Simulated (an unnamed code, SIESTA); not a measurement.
# Code comparison for CdSe (P6_3mc, 8 atoms in the cell)

Self-consistent single point.

```xyz
8
Lattice="4.3631 0.0000 0.0000 -2.1816 3.7786 0.0000 0.0000 0.0000 14.2838" Properties=species:S:1:pos:R:3 pbc="T T T"
Cd     0.0000     0.0000     0.0000
Cd     0.0000     0.0000     7.1419
Cd     2.1816     1.2595    10.7154
Cd     0.0000     2.5191     3.5735
Se     0.0000     0.0000    11.6007
Se     0.0000     0.0000     4.4588
Se     2.1816     1.2595     8.0459
Se     0.0000     2.5191     0.9040
```

Shared settings, as the unnamed code writes them: kpoints.mp_grid.grid = 4 4 1; magnetization.spin_orbit = true; scf.occupations.method = gaussian; scf.occupations.width = 0.136 eV. Potentials and cutoffs stand in the table.

| code | model | pressure (GPa) | largest force (eV/Å) | cutoff |
|---|---|---|---|---|
| unnamed code | PBE with spin-orbit coupling, default PAW files | 0.49 | 0.090 | 420 eV |
| SIESTA | GGA PBE with spin-orbit coupling, numerical atomic orbitals DZP, PseudoDojo PBE fully relativistic norm-conserving potentials (rewritten from UPF to PSML) | – | 0.092 | grid 350 Ry |

Size of the force on each atom (eV/Å): Sizes of forces hide their directions.

| code | Cd1 | Cd2 | Cd3 | Cd4 | Se5 | Se6 | Se7 | Se8 |
|---|---|---|---|---|---|---|---|---|
| unnamed code | 0.019 | 0.019 | 0.005 | 0.005 | 0.090 | 0.090 | 0.066 | 0.066 |
| SIESTA | 0.005 | 0.005 | 0.021 | 0.021 | 0.092 | 0.092 | 0.062 | 0.062 |

A dash marks a value that a program does not give, or that is left out as unsure.

In both programs the largest force falls on Se5 and Se6.

SIESTA uses small atom-centred bases, whose incompleteness enters pressures, forces and empty levels differently from a plane-wave cutoff.

The shared mesh is coarse (it stands for a supercell whose shortest vector is 14 Å), so the values are not converged in it.

The starting cell was generated: these elements placed on a structure prototype, without a prior relaxation; it need not be a known phase or ordering of this composition.

Keys are those of the unnamed code.
